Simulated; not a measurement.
**Ge, response to strain**

Base system: Ge in the diamond structure (space group Fd-3m, No. 227; a = 5.7612 Å). Axes: x, y, z lie along the cube axes.

Strains are applied to the cell and any free atomic positions relax; under biaxial strain the out-of-plane vector relaxes too.

Level of theory: PBE, without spin-orbit coupling.

Notes on the quantities. pressure: mean of the normal stresses, compression positive.

| variant | space group | volume per atom | pressure |
|---|---|---|---|
| base | Fd-3m (No. 227) | 23.90 Å³ | 0.0 GPa |
| biaxial strain −2.41 %, plane normal [001], relaxed out of plane | I4_1/amd (No. 141) | (withheld) | (withheld) |
| biaxial strain +1.70 %, plane normal [001], relaxed out of plane | I4_1/amd (No. 141) | 24.42 Å³ | -1.2 GPa |
| biaxial strain −4.24 %, plane normal [110], relaxed out of plane | Imma (No. 74) | 22.48 Å³ | 4.3 GPa |
| isotropic strain −5.25 % | Fd-3m (No. 227) | 20.33 Å³ | 14.1 GPa |
| isotropic strain −4.93 % | Fd-3m (No. 227) | 20.54 Å³ | 12.9 GPa |
| isotropic strain −0.37 % | Fd-3m (No. 227) | 23.64 Å³ | 0.7 GPa |
| uniaxial strain ε_xx = +0.30 % | I4_1/amd (No. 141) | 23.97 Å³ | -0.2 GPa |
| uniaxial strain ε_xx = +1.08 % | I4_1/amd (No. 141) | 24.16 Å³ | -0.6 GPa |
| uniaxial strain ε_xx = +1.66 % | I4_1/amd (No. 141) | 24.30 Å³ | -0.9 GPa |

Q: Complete the table.

A: 
- biaxial strain −2.41 %, plane normal [001], relaxed out of plane, volume per atom: 23.16 Å³
- biaxial strain −2.41 %, plane normal [001], relaxed out of plane, pressure: 2.0 GPa

The mesh was chosen for an insulator and is coarse for the gapless case. Stability against distortions was not tested.
